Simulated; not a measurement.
Starting geometry of a relaxation of a model of amorphous Zr35Pt13, as a machine-learned potential (CHGNet) left it. It is a model cell: composition and starting density were chosen by hand, and all elements were melted together.

```xyz
48
Lattice="10.0709 0.0000 0.0000 0.0000 10.0709 0.0000 0.0000 0.0000 10.0709" Properties=species:S:1:pos:R:3 pbc="T T T"
Zr     7.6594     7.9545     8.6287
Zr     4.3242     8.0992     7.8943
Zr     4.4545     5.9040     5.6503
Zr     1.7367     1.6103     5.4259
Zr     0.8856     7.8252     8.7307
Zr     4.3248     5.4425     1.8173
Zr     1.5895     3.2714     2.9174
Zr     5.3633     0.5236     9.3733
Zr     9.6477     5.0601     8.4858
Zr     9.1865     0.4849     9.4881
Zr     4.5492     8.3020     3.4565
Zr     7.3652     2.9430     8.5777
Zr     1.2990     4.9075     5.8168
Zr     1.0337     6.0395     1.3260
Zr     9.3946     0.9906     2.9815
Zr     9.5273     9.8383     6.2204
Zr     7.2445     8.9396     1.8570
Zr     8.9657     2.7480     5.5812
Zr     4.0817     3.3502     4.3172
Zr     4.1552     1.2430     2.1400
Zr     6.7150     8.2062     5.6692
Zr     2.4037     3.4846     9.9755
Zr     2.0936     8.0654     5.9042
Zr     9.3602     7.3583     3.7806
Zr     6.8236     3.6131     2.9815
Zr     2.9808     8.5610     0.7274
Zr     5.5715     5.4135     8.6766
Zr     7.4916     5.2851     5.9794
Zr     6.6862     0.8028     4.2082
Zr     9.4485     3.2361     0.8466
Zr     1.7145     9.3815     3.3356
Zr     7.8434     5.9016     0.9634
Zr     2.2416     0.5300     8.4031
Zr     3.8210     3.1463     7.4672
Zr     4.3303     0.3608     5.8899
Pt     9.4596     7.1086     6.5268
Pt     6.6234     6.3869     3.4676
Pt     7.0527     0.4370     7.2165
Pt     2.7042     5.7317     8.1620
Pt     5.4886     7.5839     0.3805
Pt     0.4222     2.5349     7.8860
Pt     7.1441     1.5182     1.2112
Pt     5.1539     3.2437     0.3083
Pt     9.3073     4.6292     3.4093
Pt     2.4462     6.3031     3.6561
Pt     9.9308     8.5333     1.1960
Pt     6.1505     2.9001     6.0579
Pt     1.4859     0.9894     1.0572
```

Computed with PBE, scalar-relativistic without spin-orbit coupling (plane waves to 420 eV, PAW). Sampling: one k-point at (1/4, 1/4, 1/4); Fermi-Dirac width 0.1 eV; no spin polarisation. One k-point is coarse where levels lie close to the Fermi energy, as here: forces can move by some tenths of an eV/Å on a denser mesh. The cell may change its volume and shape.

Bonds are counted up to Zr-Zr 4.02 Å, Zr-Pt 3.78 Å, Pt-Pt 3.34 Å.

Task: What does the relaxation do?

Result: The energy falls by 29 meV/atom in 10 steps, and the largest force component goes from 0.78 to 0.026 eV/Å. The calculation finished and met its thresholds. The volume changes by -0.5 %, to 1016.4 Å³ (the energy change holds a step of up to some meV/atom where a fresh plane-wave basis is taken at the new cell). Stress components of up to 0.0 GPa stay. Mean coordination at one set of cut-offs (metal atoms count anions alone where O, N, F or Cl are present): Zr 13.69 to 13.69, Pt 10.23 to 10.54.

Task: Which 12 atoms move most, and how (Å, apart from the cell's own change and a common shift)?

Result: 
```csv
atom,dx,dy,dz
Zr7,-0.34,-0.19,0.03
Pt41,0.03,-0.25,0.26
Pt47,-0.09,0.32,-0.03
Zr33,0.25,-0.21,-0.02
Zr32,0.26,0.11,-0.16
Zr21,0.09,0.06,-0.30
Zr15,-0.12,-0.15,0.24
Zr19,-0.28,-0.01,-0.11
Zr29,-0.17,0.21,0.04
Zr8,0.10,-0.20,0.15
Zr3,0.10,-0.09,-0.23
Zr9,0.11,-0.23,-0.03
```
